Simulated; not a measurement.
A 72-atom cell of Ta vacancy + H interstitial in epsilon TaN, charge 0, off equilibrium (a step of a relaxation). The numbers are results of PBE, PAW (plane waves to 420 eV), not measurements. 4×4×4 Γ-centred k-points, no spin polarisation. The relaxation began from host sites. No random moves were made, so the site's symmetry is held. Other starts of this defect can end lower.

```
72
Lattice="10.455 0.000 0.000 -5.227 9.054 0.000 0.000 0.000 8.764" Properties=species:S:1:pos:R:3 pbc="T T T"
Ta    -0.011     2.997     1.444
Ta     2.620     1.522     1.490
N     -1.046     1.805    -0.009
N      1.981     0.000     0.029
N      1.581     2.742     0.015
Ta     0.017     0.000     2.970
Ta     0.000     3.021     4.387
Ta     2.623     1.511     4.399
N     -1.018     1.763     2.904
N      2.069     0.000     2.930
N      1.594     2.759     2.947
Ta     0.002     0.000     5.786
Ta    -0.014     3.008     7.326
Ta     2.597     1.505     7.329
N     -1.019     1.762     5.858
N      2.033     0.000     5.871
N      1.589     2.753     5.840
Ta    -2.616     4.526     0.003
Ta    -2.607     7.532     1.490
Ta    -0.004     6.035     1.464
N     -3.646     6.312     0.015
N     -0.567     4.543     0.004
N     -1.024     7.282     0.009
Ta    -2.614     4.526     2.927
Ta    -2.605     7.543     4.399
Ta     0.004     6.032     4.387
N     -3.634     6.295     2.947
N     -0.564     4.523     2.922
N     -1.014     7.276     2.934
Ta    -2.617     4.531     5.847
Ta    -2.630     7.549     7.329
Ta    -0.005     6.039     7.308
N     -3.639     6.301     5.840
N     -0.567     4.526     5.848
N     -1.024     7.281     5.852
Ta     5.237     0.000     0.005
Ta     5.223     3.019     1.464
Ta     7.858     1.516     1.439
N      4.203     1.772     0.009
N      7.297     0.000     0.000
N      6.799     2.760     0.002
Ta     5.239     0.000     2.924
Ta     5.231     3.022     4.387
Ta     7.841     1.511     4.381
N      4.213     1.778     2.934
N      7.278     0.000     2.931
N      6.818     2.754     2.921
Ta     5.235     0.000     5.848
Ta     5.222     3.015     7.308
Ta     7.854     1.517     7.323
N      4.203     1.773     5.852
N      7.278     0.000     5.831
N      6.817     2.753     5.846
Ta     2.611     4.527     0.003
Ta     2.630     7.538     1.439
Ta     5.216     6.057     1.444
N      1.572     6.294     0.002
N      4.661     4.511     0.004
N      4.181     7.249    -0.009
Ta     2.614     4.528     2.927
Ta     2.614     7.543     4.381
Ta     5.228     6.033     4.387
N      1.591     6.300     2.921
N      4.663     4.530     2.922
N      4.210     7.291     2.904
Ta     2.610     4.523     5.847
Ta     2.627     7.537     7.323
Ta     5.213     6.046     7.326
N      1.590     6.301     5.846
N      4.661     4.528     5.848
N      4.209     7.292     5.858
H      1.050     0.000     0.677
```

Task: Which atoms (counted from 1) feel the largest forces, and how much energy is released by the end of this relaxation?

Result: 
```tsv
atom	Fx	Fy	Fz	size (eV/Å)
H72	0.53	0.00	-1.80	1.88
N4	-0.83	0.00	1.03	1.32
Ta19	0.30	-0.19	-0.03	0.36
Ta2	0.30	0.19	-0.03	0.36
Ta6	-0.03	0.00	0.34	0.34
```
Relaxation lowers the energy by 0.58 eV.
